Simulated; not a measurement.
# AlRu: thickness series

Take AlRu in the CsCl type structure (space group Pm-3m, No. 221) as the base.

```
CELL_PARAMETERS angstrom
      3.00370     0.00000     0.00000
      0.00000     3.00370     0.00000
      0.00000     0.00000     3.00370
ATOMIC_POSITIONS crystal
  Al 0.00000 0.00000 0.00000
  Ru 0.50000 0.50000 0.50000
```

Cartesian axes are those of the cell as printed.

Free-standing slabs (2 atom(s) a layer) normal to [110] with 15 Å of vacuum; in-plane cell held at bulk.

Level of theory: PBE, PAW, 420 eV (no SOC).

Notes on the quantities. layer's space group: with vacuum; excess energy per area of both faces: slab less bulk energy over the cell's area: twice a surface energy; uncertain by up to 0.2 J/m².

```tsv
case	layer's space group	excess energy per area of both faces	shortest interatomic distance	thickness between the outermost nuclei
base	–	–	4.916 bohr	–
1 layer	Pmmm (No. 47)	–	4.916 bohr	–
2 layers	Pmma (No. 51)	4.73 J/m²	4.875 bohr	2.12 Å
3 layers	Pmmm (No. 47)	4.4 J/m²	4.866 bohr	4.21 Å
4 layers	Pmma (No. 51)	4.4 J/m²	4.885 bohr	6.33 Å
5 layers	Pmmm (No. 47)	4.5 J/m²	4.879 bohr	8.45 Å
6 layers	Pmma (No. 51)	4.5 J/m²	4.884 bohr	10.57 Å
7 layers	Pmmm (No. 47)	4.5 J/m²	4.882 bohr	12.70 Å
```

Slab and bulk use different k-meshes, which limits the precision of the excess energy. Stability against distortions was not tested. The final runs are not spin-polarised.
